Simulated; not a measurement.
Starting geometry of a relaxation of a model of amorphous Hf$_{18}$O$_{30}$N$_{4}$, as a machine-learned potential (CHGNet) left it. It is a model cell: composition and starting density were chosen by hand, and all elements were melted together.

```
CELL_PARAMETERS angstrom
      8.78200     0.00000     0.00000
      0.00000     8.78200     0.00000
      0.00000     0.00000     8.78200
ATOMIC_POSITIONS crystal
  Hf 0.23344 0.32074 0.21511
  Hf 0.93817 0.60496 0.46025
  Hf 0.63120 0.30708 0.33399
  Hf 0.52906 0.94153 0.77794
  Hf 0.83876 0.29670 0.64417
  Hf 0.54751 0.32292 0.97817
  Hf 0.38796 0.98527 0.17357
  Hf 0.38693 0.25741 0.57310
  Hf 0.59656 0.59883 0.65621
  Hf 0.65485 0.69026 0.10975
  Hf 0.33961 0.65071 0.33226
  Hf 0.89182 0.79000 0.79662
  Hf 0.73412 0.94270 0.41445
  Hf 0.10331 0.99297 0.48486
  Hf 0.21136 0.14929 0.87857
  Hf 0.93950 0.09046 0.11403
  Hf 0.95160 0.45586 0.92166
  Hf 0.31649 0.58213 0.87723
  O  0.02553 0.79529 0.59052
  O  0.00066 0.32269 0.10903
  O  0.35865 0.96522 0.95015
  O  0.58149 0.87924 0.23870
  O  0.67416 0.86666 0.93631
  O  0.76699 0.29860 0.88015
  O  0.39485 0.67592 0.11057
  O  0.25355 0.06497 0.66427
  O  0.55447 0.10412 0.47740
  O  0.39892 0.40835 0.36591
  O  0.26770 0.87390 0.35206
  O  0.85108 0.65014 0.99807
  O  0.61408 0.36638 0.57738
  O  0.64440 0.45869 0.16176
  O  0.79586 0.71169 0.32470
  O  0.99079 0.98584 0.90945
  O  0.85536 0.38982 0.42779
  O  0.96388 0.95514 0.29757
  O  0.17567 0.10352 0.12233
  O  0.35332 0.45976 0.68118
  O  0.13210 0.54515 0.34065
  O  0.47874 0.18072 0.79465
  O  0.89244 0.09106 0.54980
  O  0.41831 0.74997 0.74192
  O  0.51646 0.66501 0.45919
  O  0.75537 0.13945 0.24211
  O  0.04600 0.29235 0.77157
  O  0.09899 0.63425 0.86477
  O  0.20304 0.19708 0.41324
  O  0.56086 0.54366 0.89500
  N  0.29546 0.36092 0.97695
  N  0.84612 0.55162 0.68930
  N  0.46158 0.20355 0.17135
  N  0.70755 0.83838 0.63899
```

Method: PBE, scalar-relativistic without spin-orbit coupling (plane waves to 420 eV, PAW). Sampling: one k-point at (1/4, 1/4, 1/4); Fermi-Dirac width 0.02 eV; no spin polarisation. The cell may change its volume and shape.

Cut-offs for bonds: Hf-Hf 3.34 Å, Hf-O 2.60 Å, Hf-N 2.71 Å, O-O 1.58 Å, O-N 1.64 Å, N-N 1.70 Å. Two cations that share two anions don't count as bonded, nor two that share one unless they lie closer than Hf-Hf 3.25 Å.

### Question
What does the relaxation do?

### Answer
The energy falls by 39 meV/atom in 21 steps, and the largest force component goes from 0.60 to 0.022 eV/Å. Self-consistency was reached. The volume changes by -3.8 %, to 651.9 Å³ (the energy change holds a step of up to some meV/atom where a fresh plane-wave basis is taken at the new cell). Stress components of up to 0.0 GPa stay. Mean coordination at one set of cut-offs (metal atoms count anions alone where O, N, F or Cl are present): Hf 6.17 to 6.22, O 3.13 to 3.20, N 4.25 to 4.00.

### Question
How do the atoms move (Å, apart from the cell's own change and a common shift)?

### Answer

| atom | dx | dy | dz |
|---|---|---|---|
| Hf11 | -0.09 | -0.21 | 1.02 |
| Hf17 | 0.77 | 0.28 | -0.03 |
| N49 | -0.14 | 0.72 | 0.18 |
| Hf18 | 0.23 | 0.65 | 0.22 |
| Hf15 | -0.31 | -0.63 | -0.11 |
| O43 | 0.35 | -0.56 | -0.27 |
| O24 | -0.16 | -0.56 | 0.24 |
| O38 | -0.50 | 0.18 | -0.33 |
| O42 | 0.01 | -0.04 | -0.60 |
| O46 | 0.16 | 0.55 | -0.06 |
| Hf16 | -0.28 | 0.43 | -0.13 |
| O21 | -0.08 | -0.45 | -0.21 |
| O40 | -0.47 | 0.01 | 0.12 |
| Hf4 | -0.09 | 0.04 | -0.42 |
| O25 | 0.30 | 0.29 | 0.06 |
| O27 | -0.13 | -0.16 | 0.36 |
| Hf3 | 0.01 | 0.34 | 0.16 |
| O31 | 0.01 | -0.11 | 0.33 |
| O26 | 0.01 | -0.29 | -0.13 |
| Hf9 | 0.32 | 0.01 | -0.02 |
| N50 | 0.25 | -0.10 | 0.15 |
| Hf5 | 0.01 | -0.08 | 0.29 |
| Hf7 | -0.02 | -0.28 | -0.05 |
| Hf8 | -0.27 | -0.01 | 0.05 |
| O44 | -0.11 | 0.18 | 0.16 |
| O22 | 0.18 | 0.18 | -0.01 |
| N51 | -0.16 | -0.12 | -0.14 |
| O19 | 0.02 | -0.07 | -0.23 |
| O47 | -0.20 | 0.09 | 0.08 |
| O36 | -0.04 | 0.15 | -0.17 |
| O45 | 0.12 | -0.11 | 0.16 |
| Hf6 | -0.22 | -0.04 | -0.01 |
| O20 | -0.03 | 0.21 | 0.05 |
| Hf14 | -0.01 | -0.03 | -0.20 |
| O33 | 0.18 | 0.03 | -0.08 |
| O48 | -0.05 | 0.00 | -0.19 |
| O28 | -0.03 | -0.17 | 0.08 |
| Hf2 | 0.14 | -0.12 | -0.04 |
| O23 | -0.07 | -0.05 | -0.17 |
| N52 | 0.03 | -0.11 | -0.14 |
| O29 | 0.12 | -0.11 | 0.08 |
| O41 | 0.02 | -0.05 | 0.16 |
| O30 | 0.16 | -0.03 | 0.00 |
| Hf13 | 0.14 | 0.06 | -0.05 |
| Hf10 | 0.14 | 0.03 | 0.07 |
| O34 | -0.14 | 0.03 | -0.04 |
| O35 | -0.07 | 0.01 | 0.11 |
| O37 | -0.06 | -0.02 | -0.12 |
| O39 | 0.12 | 0.00 | -0.04 |
| O32 | -0.02 | -0.01 | -0.11 |
| Hf12 | -0.06 | 0.05 | 0.04 |
| Hf1 | 0.00 | -0.01 | -0.08 |
